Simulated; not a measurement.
A geometry from early in the relaxation of a constructed model of the (111) surface of fcc Rh, a pseudomorphic layer of Nb in the other hollow (bottom of the slab: a bare face, its two planes held).

```xyz
7
Lattice="2.7082 0.0000 0.0000 -1.3541 2.3454 0.0000 0.0000 0.0000 30.0000" Properties=species:S:1:pos:R:3 pbc="T T T"
Rh     0.0000     1.5636     8.0874
Rh     1.3541     0.7818    10.2986
Rh     0.0000     0.0000    12.5099
Rh     0.0000     1.5636    14.7211
Rh     1.3541     0.7818    16.9324
Rh     0.0000     0.0000    19.1436
Nb     1.3541     0.7818    21.9126
```

Set-up: 7 atoms, 13.8 Å thick at the start with caps and adatoms (thin: gaps and levels are the slab's own); mesh 16x16x1; 0.1 eV smearing; dipole correction on; one frame; symmetry of the start imposed; no spin, no spin-orbit, no U.

Question: Which of the free atoms feel forces over three tenths of the largest in PBE, and what are they? Held atoms (counted from 1): 1, 2.

Answer: 

```json
[
 {"atom": "Nb7", "Fx (eV/Å)": "0.00", "Fy": "0.00", "Fz": "-1.27"},
 {"atom": "Rh6", "Fx (eV/Å)": "0.00", "Fy": "0.00", "Fz": "1.13"}
]
```
